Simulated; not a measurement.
Start from BP in the zinc blende structure (space group F-43m, No. 216; a = 4.537 Å).

The values are results of r2SCAN, scalar-relativistic without spin-orbit coupling, not measurements.

One change was made to it. Results:

```json
[
 {"quantity": "gap between the host's bands", "base": "1.41 eV", "after": "1.40 eV"},
 {"quantity": "Fermi level relative to the doped band's edge (positive inside the band; to 0.05 eV)", "base": "–", "after": "+0.40 eV"},
 {"quantity": "gap character", "base": "indirect, Γ → a point along ⟨100⟩, 1.15 Å⁻¹ from Γ", "after": "indirect, Γ → a point along ⟨100⟩, 1.15 Å⁻¹ from Γ"}
]
```

Q: Which change produced these results?
A. holes 2.0×10^21 cm⁻³
B. electrons 2.0×10^21 cm⁻³
C. holes 5.0×10^21 cm⁻³
D. electrons 5.0×10^21 cm⁻³

A: B, electrons 2.0×10^21 cm⁻³. For comparison, the Fermi level from band edge in the other runs: electrons 5.0×10^21 cm⁻³ gives +0.65 eV; holes 5.0×10^21 cm⁻³ gives +0.80 eV; holes 2.0×10^21 cm⁻³ gives +0.45 eV.

Carriers are added with a uniform compensating background; total energy and stress of such cells depend on the potential's zero and are not compared. No symmetry-breaking start was tried, so stability is untested.
